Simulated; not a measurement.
Take Cs2AgBiBr6 (space group Fm-3m, No. 225; a = 11.477 Å) as the base. Axes: x, y, z lie along the cube axes.

All numbers come from DFT with PBE, PAW potentials and a 420 eV plane-wave cutoff, without spin-orbit coupling.

Base values:

The pressure comes out as 0.00 GPa. The band gap is 1.32 eV.

Modification: compressive biaxial strain of 4.07 % in the plane normal to [001], as in epitaxy on a mismatched substrate; the out-of-plane cell vector and the atoms relax.

### Question
How does this affect the pressure, out-of-plane strain and band gap?

### Answer
The pressure (mean of the normal stresses, compression positive) goes from zero to 1.37 GPa; the out-of-plane strain is +4.45 %; the band gap drops by 0.288 eV to 1.04 eV.

Spin-orbit coupling, missing from the scalar runs, can matter with Bi. Stability against distortions was not tested.
